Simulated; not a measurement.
Starting geometry of a relaxation of a model of amorphous Al$_{28}$O$_{45}$Lu$_{2}$, as a machine-learned potential (CHGNet) left it. It is a model cell: composition and starting density were chosen by hand, and all elements were melted together.

```
CELL_PARAMETERS angstrom
      9.41409     0.00000     0.00000
      0.00000     9.41409     0.00000
      0.00000     0.00000     9.41409
ATOMIC_POSITIONS crystal
  Al 0.17084 0.52374 0.52562
  Al 0.51928 0.54973 0.53366
  Al 0.63637 0.97035 0.56989
  Al 0.96517 0.33723 0.78460
  Al 0.98792 0.81468 0.62082
  Al 0.99273 0.85189 0.00592
  Al 0.68590 0.32040 0.99606
  Al 0.44315 0.79919 0.32953
  Al 0.82285 0.07915 0.78046
  Al 0.37033 0.82626 0.95366
  Al 0.73761 0.12656 0.27367
  Al 0.08836 0.82255 0.28215
  Al 0.50110 0.23921 0.47473
  Al 0.15203 0.01651 0.82485
  Al 0.26526 0.30819 0.67725
  Al 0.13693 0.65258 0.82937
  Al 0.34478 0.46008 0.28059
  Al 0.86673 0.38357 0.25732
  Al 0.46370 0.52473 0.85493
  Al 0.65131 0.84706 0.09631
  Al 0.79757 0.69153 0.34290
  Al 0.99839 0.22072 0.49115
  Al 0.08245 0.14550 0.21627
  Al 0.21490 0.33134 0.97241
  Al 0.08717 0.52411 0.16444
  Al 0.47291 0.14383 0.80970
  Al 0.26561 0.99309 0.50461
  Al 0.77507 0.44872 0.56564
  O  0.90710 0.18832 0.65089
  O  0.08865 0.70756 0.13201
  O  0.17241 0.84324 0.91810
  O  0.13327 0.95602 0.63866
  O  0.80242 0.89980 0.64009
  O  0.09866 0.36418 0.60267
  O  0.32447 0.64574 0.88600
  O  0.42512 0.28823 0.30984
  O  0.65978 0.02744 0.14336
  O  0.84367 0.47742 0.73189
  O  0.14840 0.21416 0.81628
  O  0.36974 0.35385 0.83251
  O  0.91274 0.14389 0.32845
  O  0.62959 0.07709 0.73056
  O  0.64316 0.78186 0.27650
  O  0.16925 0.51477 0.34270
  O  0.95465 0.78489 0.41796
  O  0.40932 0.87466 0.14777
  O  0.13794 0.66910 0.63070
  O  0.82744 0.24690 0.89785
  O  0.87930 0.56459 0.22819
  O  0.22700 0.17500 0.08940
  O  0.81628 0.78740 0.03160
  O  0.63586 0.10900 0.43233
  O  0.37842 0.16238 0.60971
  O  0.24927 0.85263 0.37374
  O  0.46786 0.90068 0.50324
  O  0.56124 0.79900 0.93565
  O  0.96058 0.73296 0.80238
  O  0.54704 0.60845 0.70819
  O  0.27451 0.46019 0.10572
  O  0.04017 0.96511 0.16708
  O  0.89060 0.37700 0.44123
  O  0.44234 0.60626 0.36154
  O  0.53707 0.20929 0.97308
  O  0.60384 0.37284 0.54758
  O  0.62297 0.49290 0.95503
  O  0.34430 0.44924 0.56121
  O  0.96432 0.00156 0.88085
  O  0.02287 0.33530 0.16380
  O  0.35496 0.01029 0.86751
  O  0.08745 0.46602 0.89288
  O  0.16295 0.13858 0.40712
  O  0.71223 0.60914 0.48807
  O  0.71615 0.29990 0.18673
  Lu 0.43403 0.11019 0.14321
  Lu 0.74144 0.67163 0.83814
```

Level of theory: PBE, scalar-relativistic without spin-orbit coupling (plane waves to 420 eV, PAW). Sampling: the zone centre alone; Fermi-Dirac width 0.02 eV; no spin polarisation. The cell may change its shape at fixed volume.

Neighbours within Al-Al 2.66 Å, Al-O 2.22 Å, Al-Lu 3.39 Å, O-O 1.58 Å, O-Lu 2.78 Å, Lu-Lu 4.11 Å count as bonded. Two cations that share two anions don't count as bonded, nor two that share one unless they lie closer than Al-Al 2.59 Å, Al-Lu 3.30 Å, Lu-Lu 4.00 Å.

What does the relaxation do?

The energy falls by 30 meV/atom in 30 steps, and the largest force component goes from 0.33 to 0.006 eV/Å. The cell leaves its cubic shape: its vectors end at (9.645, -0.042, -0.383), (-0.042, 10.129, -0.202) and (-0.383, -0.202, 8.560) Å. Self-consistency was reached. Stress components of up to 1.4 GPa stay. Mean coordination at one set of cut-offs (metal atoms count anions alone where O, N, F or Cl are present): Al 4.61 to 4.43, O 3.11 to 3.02, Lu 5.50 to 6.00.

How do the atoms move (Å, apart from the cell's own change and a common shift)?


| atom | dx | dy | dz |
|---|---|---|---|
| O71 | 0.83 | -0.67 | -0.34 |
| O68 | -0.76 | 0.62 | -0.49 |
| O49 | -0.97 | 0.35 | -0.20 |
| Al4 | -0.52 | 0.08 | 0.84 |
| O34 | 0.47 | -0.26 | -0.71 |
| Lu75 | -0.16 | -0.29 | 0.80 |
| O39 | 0.67 | -0.35 | -0.36 |
| Al12 | 0.00 | -0.82 | -0.12 |
| O30 | -0.20 | -0.46 | -0.63 |
| O33 | 0.31 | 0.53 | -0.40 |
| O43 | 0.09 | 0.58 | 0.44 |
| Al23 | 0.19 | -0.69 | 0.12 |
| O44 | -0.50 | 0.44 | -0.25 |
| O70 | 0.05 | -0.69 | 0.09 |
| O54 | 0.05 | -0.69 | 0.00 |
| Al18 | -0.35 | 0.57 | -0.11 |
| O53 | 0.59 | 0.31 | 0.06 |
| Al25 | 0.15 | -0.34 | -0.52 |
| Al27 | 0.07 | -0.59 | -0.11 |
| O63 | -0.59 | -0.01 | -0.03 |
| O60 | 0.11 | -0.55 | 0.15 |
| O48 | -0.55 | -0.12 | 0.10 |
| O66 | 0.12 | 0.26 | -0.50 |
| Al7 | -0.53 | -0.14 | 0.11 |
| O38 | -0.09 | 0.11 | 0.54 |
| O40 | -0.28 | 0.44 | -0.20 |
| O47 | -0.10 | -0.47 | 0.22 |
| Al13 | 0.48 | 0.17 | 0.08 |
| O65 | -0.38 | -0.20 | 0.26 |
| Al22 | -0.20 | 0.44 | 0.09 |
| Al26 | 0.11 | -0.45 | -0.12 |
| O29 | 0.02 | 0.43 | 0.22 |
| O69 | 0.18 | -0.39 | -0.22 |
| Al24 | 0.28 | -0.32 | -0.22 |
| O56 | -0.05 | -0.24 | 0.41 |
| O51 | -0.03 | 0.44 | 0.11 |
| Al28 | 0.14 | 0.35 | 0.25 |
| O62 | 0.36 | 0.07 | -0.25 |
| O42 | 0.12 | -0.40 | 0.04 |
| O72 | 0.08 | 0.25 | 0.32 |
| Lu74 | -0.26 | -0.06 | 0.31 |
| O59 | 0.01 | -0.39 | 0.14 |
| Al15 | 0.24 | -0.17 | -0.27 |
| O64 | 0.21 | 0.33 | 0.03 |
| Al20 | 0.05 | 0.35 | 0.17 |
| Al17 | 0.36 | -0.08 | 0.10 |
| O61 | -0.03 | 0.37 | 0.03 |
| Al16 | -0.09 | 0.30 | 0.19 |
| Al3 | 0.14 | -0.06 | -0.33 |
| O41 | 0.34 | 0.11 | -0.05 |
| O35 | -0.12 | 0.09 | 0.32 |
| O50 | -0.26 | -0.22 | -0.08 |
| Al6 | -0.12 | 0.20 | -0.22 |
| O57 | -0.09 | 0.30 | -0.07 |
| Al11 | 0.21 | 0.22 | -0.07 |
| Al19 | -0.26 | 0.14 | 0.11 |
| Al21 | -0.18 | 0.19 | 0.16 |
| O67 | 0.14 | 0.27 | -0.02 |
| O52 | 0.25 | 0.16 | 0.02 |
| O37 | -0.07 | 0.26 | -0.08 |
| Al5 | -0.12 | 0.23 | -0.09 |
| O58 | -0.11 | 0.10 | 0.22 |
| O32 | 0.05 | -0.21 | -0.14 |
| O36 | 0.26 | 0.02 | 0.01 |
| O45 | 0.00 | -0.23 | -0.04 |
| Al2 | 0.14 | 0.15 | 0.05 |
| O73 | -0.09 | 0.08 | 0.18 |
| O46 | -0.01 | 0.16 | 0.13 |
| Al14 | 0.18 | -0.03 | -0.03 |
| Al9 | 0.04 | 0.12 | -0.13 |
| Al1 | 0.01 | -0.05 | -0.16 |
| O31 | 0.01 | 0.15 | 0.06 |
| Al8 | -0.03 | -0.11 | -0.01 |
| Al10 | 0.04 | -0.02 | 0.06 |
| O55 | -0.03 | 0.05 | -0.01 |
